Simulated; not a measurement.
System: O vacancy in spinel MgAl2O4 (charge state +2). All values below come from PBE, PAW (plane waves to 420 eV).

Settings: 56 host sites, the relaxed PBE lattice, the Γ point alone, smearing 0.01 eV, spin-restricted, no image-charge correction. Energies are static. The charge state is imposed; whether it is stable for some Fermi level was not computed. Forms of the defect that were not tried may lie lower.

Barriers: single points on a 2×2×2 k-point mesh shifted by half a step at the bands' geometries.

Relaxed starting cell (atoms counted from 1):

```xyz
55
Lattice="8.1689 0.0000 0.0000 0.0000 8.1689 0.0000 0.0000 0.0000 8.1689" Properties=species:S:1:pos:R:3 pbc="T T T"
Mg    -0.0328     0.0292     4.0035
Mg     2.4071     5.7583     2.4162
Al     3.0570     1.0618     3.0661
Al     5.0760     7.1767     3.0846
Al     6.8880     7.1556     1.0188
Al     1.0098     1.2773     1.0188
O      2.8925     1.1619     1.1272
O      4.9878     0.9301     3.1773
O      1.1108     3.0702     1.1196
O      3.1636     7.3149     3.1726
O      2.9289     3.0237     2.9379
O      7.3460     0.8194     0.9624
O      1.1182     1.1620     2.9015
Mg    -0.0326     4.1708    -0.0237
Mg     2.0297     2.0380     6.1364
Al     3.0571     5.1083     7.1125
Al     5.1138     3.0515     7.1596
Al     7.1505     3.0515     5.1228
Al     0.9886     5.0897     5.0850
O      0.8982     3.1720     5.0024
O      2.9289     5.2365     5.1505
O      4.9879     4.9971     7.2443
O      1.1105     7.0547     5.1041
O      3.1683     3.1775     7.2443
O      2.8926     7.0472     7.0122
O      7.2352     4.9970     4.9968
O      1.1182     5.2727     7.0123
Mg     3.9946     0.0291    -0.0237
Mg     6.1274     6.1356     6.1363
Al     7.1476     1.0178     7.1565
Al     1.0098     7.1555     6.8970
Al     3.0756     7.1768     5.0850
Al     5.1138     1.0148     5.1229
O      4.9934     7.2672     5.0024
O      7.0674     1.0979     5.2523
O      0.9534     0.8193     7.3550
O      5.2480     2.9173     5.2570
O      7.3459     7.2119     7.3550
O      7.0675     2.9221     7.0765
O      3.1682     0.9301     4.9969
O      5.2433     1.0979     7.0765
Mg     4.1374     4.0278     4.1465
Mg     6.1272     2.0380     2.0387
Al     7.1035     5.1083     3.0660
Al     0.9886     3.0893     3.0846
Al     3.0756     3.0893     0.9976
Al     5.0761     5.0898     0.9976
O      4.9934     3.1720     0.9072
O      7.0034     5.2728     1.1272
O      0.8505     5.0017     3.1726
O      5.0951     7.0547     1.1196
O      7.2353     3.1774     3.1772
O      7.0033     7.0472     2.9016
O      3.1636     5.0018     0.8595
O      5.1416     5.2365     2.9379
```
Cell charge +2.

End state 1 differs by these moves (Å; atoms that move under 0.08 Å are left out):

```
atom  element     Δx     Δy     Δz
----  -------  -----  -----  -----
2          Mg  -0.46   0.39  -0.36
5          Al   0.24   0.24   0.00
6          Al   0.02  -0.24   0.02
8           O   0.03  -0.06  -0.05
9           O   0.01  -0.12   0.06
10          O   0.03  -0.10  -0.05
12          O  -0.11   0.20  -0.05
14         Mg   0.39  -0.46  -0.36
15         Mg   0.06  -0.06  -0.08
23          O   0.01   0.00   0.10
26          O   0.00   0.01   0.10
28         Mg   0.09  -0.04   0.02
31         Al   0.00   0.03   0.24
36          O  -0.07   0.16  -0.09
37          O  -0.06   0.03  -0.05
38          O  -0.11   0.07  -0.05
39          O  -0.10   0.03  -0.05
40          O   0.03  -0.06  -0.05
41          O  -0.06   0.03  -0.05
42         Mg  -0.06   0.06  -0.08
43         Mg  -0.04   0.09   0.02
44         Al   0.03   0.00   0.24
47         Al  -0.24   0.02   0.02
49          O   2.01   2.01  -0.22
51          O   0.20  -0.11  -0.05
53          O   0.07  -0.11  -0.05
54          O  -0.12   0.01   0.06
55          O   0.16  -0.07  -0.09
```

### Question
Give the forward and backward barriers to end state 1 at the level PBE, PAW.

### Answer
forward 0.98 eV, backward 0.98 eV; at the saddle point atom 49 has neighbours Al at 1.77; 2 Mg at 2.03 Å. The check of the saddle point's order was inconclusive, and it lies on a symmetry element of the cell, where a band can be held.

End state 2 differs by these moves (Å; atoms that move under 0.08 Å are left out):

```json
[
 {"atom": "2", "element": "Mg", "Δx": "-0.38", "Δy": "0.38", "Δz": "-0.38"},
 {"atom": "5", "element": "Al", "Δx": "0.25", "Δy": "-0.25", "Δz": "0.00"},
 {"atom": "6", "element": "Al", "Δx": "0.25", "Δy": "-0.25", "Δz": "0.00"},
 {"atom": "7", "element": "O", "Δx": "0.16", "Δy": "-0.04", "Δz": "-0.01"},
 {"atom": "9", "element": "O", "Δx": "0.04", "Δy": "-0.16", "Δz": "0.01"},
 {"atom": "11", "element": "O", "Δx": "0.08", "Δy": "-0.08", "Δz": "0.00"},
 {"atom": "12", "element": "O", "Δx": "1.63", "Δy": "-1.63", "Δz": "0.00"},
 {"atom": "14", "element": "Mg", "Δx": "0.05", "Δy": "-0.16", "Δz": "0.00"},
 {"atom": "21", "element": "O", "Δx": "-0.03", "Δy": "0.03", "Δz": "0.11"},
 {"atom": "23", "element": "O", "Δx": "-0.03", "Δy": "0.03", "Δz": "0.15"},
 {"atom": "28", "element": "Mg", "Δx": "0.16", "Δy": "-0.05", "Δz": "0.00"},
 {"atom": "30", "element": "Al", "Δx": "-0.01", "Δy": "0.01", "Δz": "-0.26"},
 {"atom": "31", "element": "Al", "Δx": "-0.01", "Δy": "0.01", "Δz": "0.26"},
 {"atom": "35", "element": "O", "Δx": "-0.03", "Δy": "0.03", "Δz": "-0.15"},
 {"atom": "36", "element": "O", "Δx": "-0.15", "Δy": "0.15", "Δz": "0.00"},
 {"atom": "37", "element": "O", "Δx": "-0.03", "Δy": "0.03", "Δz": "-0.11"},
 {"atom": "38", "element": "O", "Δx": "-0.15", "Δy": "0.15", "Δz": "0.00"},
 {"atom": "42", "element": "Mg", "Δx": "-0.12", "Δy": "0.12", "Δz": "0.00"},
 {"atom": "43", "element": "Mg", "Δx": "-0.38", "Δy": "0.38", "Δz": "0.38"},
 {"atom": "49", "element": "O", "Δx": "0.04", "Δy": "-0.16", "Δz": "-0.01"},
 {"atom": "51", "element": "O", "Δx": "0.16", "Δy": "-0.04", "Δz": "0.01"},
 {"atom": "55", "element": "O", "Δx": "0.08", "Δy": "-0.08", "Δz": "0.00"}
]
```

### Question
Estimate the forward and backward barriers to end state 2 that PBE, PAW returns for this input.

### Answer
forward 1.64 eV, backward 1.64 eV; at the saddle point atom 12 has neighbours 2 Al at 1.72 Å. The program found a first-order saddle point.

End state 3 differs by these moves (Å; atoms that move under 0.08 Å are left out):

```json
[
 {"atom": "1", "element": "Mg", "Δx": "0.10", "Δy": "0.00", "Δz": "0.10"},
 {"atom": "2", "element": "Mg", "Δx": "-0.75", "Δy": "0.00", "Δz": "-0.75"},
 {"atom": "3", "element": "Al", "Δx": "0.00", "Δy": "0.22", "Δz": "0.00"},
 {"atom": "4", "element": "Al", "Δx": "0.27", "Δy": "-0.02", "Δz": "-0.02"},
 {"atom": "5", "element": "Al", "Δx": "0.27", "Δy": "0.02", "Δz": "-0.02"},
 {"atom": "6", "element": "Al", "Δx": "0.00", "Δy": "-0.22", "Δz": "0.00"},
 {"atom": "8", "element": "O", "Δx": "-0.10", "Δy": "-0.11", "Δz": "-0.06"},
 {"atom": "10", "element": "O", "Δx": "-2.26", "Δy": "0.00", "Δz": "-2.26"},
 {"atom": "12", "element": "O", "Δx": "-0.10", "Δy": "0.11", "Δz": "-0.06"},
 {"atom": "14", "element": "Mg", "Δx": "-0.04", "Δy": "-0.14", "Δz": "-0.04"},
 {"atom": "21", "element": "O", "Δx": "0.02", "Δy": "0.04", "Δz": "0.09"},
 {"atom": "23", "element": "O", "Δx": "0.06", "Δy": "-0.01", "Δz": "0.13"},
 {"atom": "25", "element": "O", "Δx": "0.06", "Δy": "0.01", "Δz": "0.13"},
 {"atom": "27", "element": "O", "Δx": "0.02", "Δy": "-0.04", "Δz": "0.09"},
 {"atom": "28", "element": "Mg", "Δx": "0.10", "Δy": "0.00", "Δz": "0.10"},
 {"atom": "31", "element": "Al", "Δx": "-0.02", "Δy": "0.02", "Δz": "0.27"},
 {"atom": "32", "element": "Al", "Δx": "-0.02", "Δy": "-0.02", "Δz": "0.27"},
 {"atom": "34", "element": "O", "Δx": "-0.11", "Δy": "-0.06", "Δz": "-0.11"},
 {"atom": "35", "element": "O", "Δx": "-0.08", "Δy": "0.00", "Δz": "-0.08"},
 {"atom": "36", "element": "O", "Δx": "-0.06", "Δy": "0.11", "Δz": "-0.10"},
 {"atom": "37", "element": "O", "Δx": "-0.08", "Δy": "0.00", "Δz": "-0.08"},
 {"atom": "38", "element": "O", "Δx": "-0.11", "Δy": "0.06", "Δz": "-0.11"},
 {"atom": "39", "element": "O", "Δx": "-0.08", "Δy": "0.00", "Δz": "-0.08"},
 {"atom": "40", "element": "O", "Δx": "-0.06", "Δy": "-0.11", "Δz": "-0.10"},
 {"atom": "41", "element": "O", "Δx": "-0.08", "Δy": "0.00", "Δz": "-0.08"},
 {"atom": "42", "element": "Mg", "Δx": "-0.04", "Δy": "0.14", "Δz": "-0.04"},
 {"atom": "49", "element": "O", "Δx": "0.09", "Δy": "-0.04", "Δz": "0.02"},
 {"atom": "51", "element": "O", "Δx": "0.13", "Δy": "-0.01", "Δz": "0.06"},
 {"atom": "53", "element": "O", "Δx": "0.13", "Δy": "0.01", "Δz": "0.06"},
 {"atom": "55", "element": "O", "Δx": "0.09", "Δy": "0.04", "Δz": "0.02"}
]
```

### Question
Estimate the forward and backward barriers to end state 3 that PBE, PAW returns for this input.

### Answer
forward 2.94 eV, backward 2.94 eV; at the saddle point atom 10 has neighbours 2 Al at 2.08; Mg at 1.82; 2 O at 2.34 Å. The check of the saddle point's order was inconclusive, and it lies on a symmetry element of the cell, where a band can be held.
